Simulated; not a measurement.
## TiSi2 (model structure, started from the fluorite type, Fm-3m, No. 225, 3 atoms in the cell): properties by level of theory

```csv
level (code),equilibrium lattice constant a (Å),formation enthalpy (eV/atom)
PBE,5.948,0.146
PBEsol,5.876,0.091
PBE-D3(BJ),5.854,0.119
```

The program's density-functional and Hartree–Fock values are scalar-relativistic unless marked +SOC, with PAW data made under PBE.

The computed numbers hold no vibrational or temperature effects.

A model structure was made by putting elements into a prototype or built by hand; it is no filed structure, need not be a known phase, and can be a saddle point held by its symmetry.

The program is a code for electronic structure.
